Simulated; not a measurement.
## Worked example: self-consistent single point of Sr3In (Fm-3m, 4 atoms in the cell) in the unnamed code

Method: PBEsol, PAW files made with PBE (plane waves; the unnamed code).

Input as run:

Unnamed-code input:
```yaml
# Sr3In
crystal:
  lattice:
    - [0.000000, 4.334445, 4.334445]
    - [4.334445, 0.000000, 4.334445]
    - [4.334445, 4.334445, 0.000000]
  atoms:
    - { symbol: Sr, position_ang: [6.501667, 6.501667, 6.501667] }
    - { symbol: Sr, position_ang: [2.167222, 2.167222, 2.167222] }
    - { symbol: Sr, position_ang: [4.334445, 4.334445, 4.334445] }
    - { symbol: In, position_ang: [0.000000, 0.000000, 0.000000] }
basis:
  ecutwfc: 30.9 Ry
kpoints:
  mp_grid:
    grid: [7, 7, 7]
hamiltonian:
  xc: pbesol
  pseudopotentials:
    paw: { folder: ./paw }
    kind: paw
scf:
  occupations:
    method: fermi_dirac
    width: 0.0073 Ry
output:
  forces: true
  eigenvalues: true
  stress: true
```

Output (repeated stretches shortened):

```
WARN dft: RAYON_NUM_THREADS=1 ignored (pool sized by the plan → 1); use --threads N
Pseudopotentials: kind: paw
Pseudopotential: Sr, paw, valence charge 10
Pseudopotential: In, paw, valence charge 13
Crystal: 4 atoms, lattice volume = 162.866 Å³
Basis set: ecut = 420.4159175005146 eV, 3143 PW (Γ), exchange–correlation on 90×90×90 points (8 copies of the dense FFT grid, shifted against one another)
Bands: 26, of which v1, the nominal top of the filled ones, is band 22 counted from 1 (21 counted from 0)
Symmetry: 48 space group operations
Space group: Fm-3m (ITA 225), of the structure as read, at distance tolerance 5.5e-5 Å
k-points: 20 of 343
PAW frozen core: Sr, regenerated for the run's functional, and the local potential with it
PAW frozen core: In, regenerated for the run's functional, and the local potential with it
Initial density: superposition of atomic densities (chi_scale 0.1, normalization cell, long waves kept (reshape's long-wave potential 0.00 eV rms))
Initial wavefunctions: pseudopotential atomic-orbital guess
Eigensolver: davidson
Functional: x = pbesol(κ = 0.804, μ = 0.12345679012345678), c = pbesol(β = 0.046)
SCF iter   1: F=—  HF=-16003.956658 eV  |F-HF|=—  |Δ(HF+E_count)|=         —  Δρ=2.93e-2  dr2=3.38e0  ethr=3.10e-3  ⟨swp⟩=9.8  Hψ=3034  notcnv=0
all-band conjugate gradients solve this SCF's bands
preconditioner: auto → Kerker (q_TF=auto, 2.185 Å⁻¹)
SCF iter   2: F=—  HF=-16003.027279 eV  |F-HF|=—  |Δ(HF+E_count)|=   9.29e-1  Δρ=1.34e-2  dr2=7.64e-1  ethr=3.10e-3  ⟨swp⟩=2.2  Hψ=945  notcnv=0
SCF iter   3: F=—  HF=-16002.822042 eV  |F-HF|=—  |Δ(HF+E_count)|=   2.05e-1  Δρ=4.53e-3  dr2=5.78e-2  ethr=1.78e-3  ⟨swp⟩=2.5  Hψ=724  notcnv=0
SCF iter   4: F=—  HF=-16002.813703 eV  |F-HF|=—  |Δ(HF+E_count)|=   8.34e-3  Δρ=1.21e-3  dr2=5.06e-3  ethr=1.35e-4  ⟨swp⟩=2.4  Hψ=872  notcnv=0
SCF iter   5: F=—  HF=-16002.813564 eV  |F-HF|=—  |Δ(HF+E_count)|=   1.39e-4  Δρ=3.24e-4  dr2=3.04e-4  ethr=1.18e-5  ⟨swp⟩=2.0  Hψ=621  notcnv=0
SCF iter   6: F=—  HF=-16002.813530 eV  |F-HF|=—  |Δ(HF+E_count)|=   3.34e-5  Δρ=4.93e-5  dr2=4.82e-6  ethr=7.07e-7  ⟨swp⟩=2.1  Hψ=744  notcnv=0
SCF iter   7: F=—  HF=-16002.813630 eV  |F-HF|=—  |Δ(HF+E_count)|=   9.94e-5  Δρ=1.39e-5  dr2=3.81e-7  ethr=1.12e-8  ⟨swp⟩=3.0  Hψ=1199  notcnv=0
SCF iter   8: F=-16002.813630 eV  HF=-16002.813630 eV  |F-HF|=1.35e-8  |Δ(HF+E_count)|=   3.69e-8  Δρ=4.42e-6  dr2=3.54e-8  ethr=2.33e-10  ⟨swp⟩=9.4  Hψ=2821  notcnv=0
SCF 1 converged in 8 iterations: F = -16002.813630 eV  dr2 = 3.54e-8
SCF converged after 8 iterations
Free energy (F): -16002.813630 eV
Harris-Foulkes:  -16002.813630 eV  (|F-HF|=1.35e-8)
Internal energy: -16002.718350 eV  (E = F + TS)
E sigma→0 (E₀):  -16002.765990 eV
Entropy (-TS):   -0.095280 eV (-23.820 meV/atom)
Fermi energy:    6.854501 eV
--- Per-component energies (eV) ---
  E_band       = -408.098887
  E_kinetic    = 909.011790
  E_local      = -3433.326004  (includes V_loc(G=0)·N_el)
  E_nonlocal   = 1032.259175
  E_hartree    = 1019.237349
  E_xc         = -658.449450
  E_vxc        = -549.761347  (∫ρ·V_xc dr)
  E_paw        = -12057.106946  (= ΣΔE_a)
  E_vpaw       = -404.761501  (= ΣTr[D̂ρ^β])
  E_aug_tail   = 0.000095  (compensation charges beyond the density's cutoff)
  E_ewald      = -2814.983306
  E_core_change = 0.638947  (= ΣΔE_core)
  E_smearing   = -0.095280  (= −TS)
  E_closure    = -0.000000  (closes the sum)
  Σ components = -16002.813630   (vs F -16002.813630, Δ=0.00e0)
--- Forces (eV/Å), atoms counted from 1 ---
  atom   1  Sr     0.00000000    -0.00000000    -0.00000000
   [... zero for the other atoms too ...]
  max |Σ_I F_I| component: 1.97e-17 eV/Å
--- Stress (GPa, compression-positive) ---
       -1.119121      -0.000000       0.000000
       -0.000000      -1.119121       0.000000
       -0.000000       0.000000      -1.119121
  P = ⅓ Tr σ = -1.1191 GPa (-11.191 kbar)
  The stress holds the Pulay correction. Without it, at fixed plane waves, as pw.x and ABINIT print it: P = -1.1247 GPa
--- Band table (eV; the first three rows and the last of 20) ---
  k-point 0: bands = ["-29.6191", "-29.2608", "-29.2524", "-11.6952", "-11.6952", "-11.6952", "-11.3334", "-11.3334", "-11.3334", "-11.2145", "-11.2145", "-11.2145", "-7.0387", "-7.0387", "-7.0387", "-7.0271", "-7.0271", "1.2745", "6.3425", [...]
  k-point 1: bands = ["-29.6186", "-29.2608", "-29.2530", "-11.6994", "-11.6994", "-11.6976", "-11.3266", "-11.3266", "-11.3175", "-11.2295", "-11.2171", "-11.2171", "-7.0395", "-7.0388", "-7.0388", "-7.0269", "-7.0269", "1.3885", "5.5321", [...]
  k-point 2: bands = ["-29.6175", "-29.2603", "-29.2546", "-11.7085", "-11.7085", "-11.6997", "-11.3106", "-11.3106", "-11.2848", "-11.2635", "-11.2240", "-11.2240", "-7.0413", "-7.0392", "-7.0392", "-7.0265", "-7.0265", "1.6803", "4.8099", [...]
  k-point 19: bands = ["-29.6157", "-29.2587", "-29.2581", "-11.7415", "-11.7119", "-11.6938", "-11.3451", "-11.2621", "-11.2577", "-11.2473", "-11.2427", "-11.2345", "-7.0423", "-7.0417", "-7.0401", "-7.0265", "-7.0260", "2.1525", "5.0569", [...]
```

The run converged in 8 iterations.

The starting cell comes from a database of computed structures (which also holds hypothetical and non-ambient phases and stackings), without a prior relaxation at this level. The unnamed code's pressure includes its estimate of the finite-basis (Pulay) stress.
